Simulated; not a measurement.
**By hand: formation energy of LiC18 (P-62m) from the elements**

This concerns the formation energy of LiC18 (P-62m) from the elements. Reaction: Li (bcc) + 18 C (graphite) → LiC18 (P-62m). A negative value means that the right-hand side lies lower. The value is per atom of the solid.

LiC18 (P-62m), 19 atoms in the cell; this is a structure built by hand that this text hasn't matched to a measured one. Conventional cell: a = b = 4.2808 Å, c = 10.4204 Å, α = β = 90.00°, γ = 120.00°.

The program with PAW potentials; structures come from PBE+D3(BJ) relaxations, nuclei static, no net charge. The program runs with its default PAW set. Other levels take these structures. The lattices are those relaxed with PBE+D3(BJ), so at other levels the solids can be strained, which adds to the spread. Larger cells are relaxed on a coarser mesh till forces fall under 0.03 eV/Å, which some starts already meet. A dispersion term (D3(BJ), or D4 for r2SCAN) was computed beside these levels and is taken off wherever the name lacks it.

Total energies of the cells in eV, at zero smearing width. They compare only within one column; the weights balance every element.

| cell | atoms | weight | PBE | RPBE |
|---|---|---|---|---|
| LiC18 (P-62m) | 19 | +1 | -4721.58981 | -4745.43062 |
| Li (bcc) | 1 | −1 | -204.67771 | -205.42168 |
| C (graphite) | 4 | −9/2 | -1003.71719 | -1008.87576 |

PBE: (-4721.58981) − (-204.67771) − 9/2 × (-1003.71719) = -0.185 eV; dividing by 19 atoms gives -0.01 eV/atom.

RPBE: (-4745.43062) − (-205.42168) − 9/2 × (-1008.87576) = -0.068 eV; dividing by 19 atoms gives 0.00 eV/atom.

What follows from the PBE value: A formula unit of LiC18 has 19 atoms, so it forms with -0.0097 × 19 = -0.184 eV, or -17.8 kJ/mol at 96.485 kJ/mol per eV.
